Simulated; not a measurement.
We consider antifluorite Rb2S, described by LDA (PAW).

Settings: plane-wave cutoff 520 eV, 8×8×8 k mesh, Fermi–Dirac smearing 0.01 eV, scalar-relativistic PAW data made under PBE.

Cell (measured lattice):

```
Rb2S
1.0
    0.00000     3.82490     3.82490
    3.82490     0.00000     3.82490
    3.82490     3.82490     0.00000
Rb S
2 1
Cartesian
  1.91245   1.91245   1.91245
  5.73735   5.73735   5.73735
  0.00000   0.00000   0.00000
```

Problem. Give the computed band gap and smallest direct gap on the k points sampled.

Solution. 
- band gap: 1.81 eV
- smallest direct gap on the k points sampled: 2.26 eV

Note: cell and atoms aren't relaxed at this level (pressure -0.9 GPa).

Spin–orbit coupling is not included.

Computed values are for the static lattice.

It cost very roughly 6 core-seconds of CPU time.
